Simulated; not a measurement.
**ZrSe2: energy against volume**

ZrSe2 (1T layered, P-3m1, 22.615 Å³/atom and stress up to 0.01 GPa in the relaxed cell, c along z) under hydrostatic pressure, with the cell free. PBEsol-D3(BJ) in a plane-wave DFT program (PAW, default set), 420 eV, 15×15×8 Γ-centred mesh, Fermi-Dirac smearing 0.05 eV; ions are relaxed, or left where forces stay under 0.02 eV/Å, within the symmetry of each cell. Against the start cell, which lies near the measured one, the relaxed cell differs by -10.2 % in volume and -4.9 % in c; the values below rest on it.

Here V stands for volume and E for E less E0.

```csv
volume (Å³/atom),E less E0 (meV/atom),pressure (GPa)
23.9042,8.73,-2.00
23.1642,1.73,-1.00
22.6145,0.00,0.00
22.4682,0.15,0.30
22.2862,0.74,0.70
21.9516,3.08,1.50
21.4069,?,?
```

The 6 complete rows are fitted with the third-order Birch-Murnaghan form, a cubic in V^(-2/3), E against V. With u = V^(-2/3) - 0.1247, the rows have u = -0.0041916, -0.0016386, 0.0003476, 0.0008898, 0.0015727, 0.0028526. Least squares gives E = 0.051 - 299.0·u + 455070·u² + 7732215·u³. Residuals (row less fit): 0.000, 0.001, -0.002, -0.001, 0.004, -0.001; standard error 0.003 (degrees of freedom: 2). Its minimum lies at u = 0.0003258, so V0 = (0.1250258)^(-3/2) = 22.62. There d²E/du² = 925300 and d³E/du³ = 4.639e7, so B0 = (4/9) × 22.62^(-7/3) × 925300 × 0.160218 = 45.5 GPa (the last factor turns the table's units into GPa), and B0' = 4 + (2/3) × 0.1250258 × (4.639e7)/925300 = 8.2. B0' rests on the cubic coefficient alone and has a standard error of 0.1 from these residuals.

Task: Predict the withheld E at V = 21.4069 from the fit, and compare with the calculation.

Result: u = 0.0050072, so E = 0.051 - 299.0 × 0.0050072 + 455070 × 0.0050072² + 7732215 × 0.0050072³ = 10.934 meV/atom. The calculation gives 10.76 meV/atom, 0.174 meV/atom below the prediction (1.6 % of the range of E in the table). The row lies outside the fitted rows, so this is an extrapolation. The scatter of the fitted rows lies at the last printed digit.

This level leaves no gap over 0.05 eV at pressure -2.0, -1.0, 0.0, 0.3, 0.7, 1.5, 3.0 GPa. Other structures, which can take over under pressure, weren't tried. The same form fitted to the pressure column gives B0' = 8.0; series where the two differ by over 0.4 aren't shown. Rows are the converged runs of the series near zero and its far end, less any whose ions stayed unrelaxed beside relaxed ones; series whose fitted rows scatter by over a few per cent of the range, as at a crossing or softening among them, aren't shown in this form.
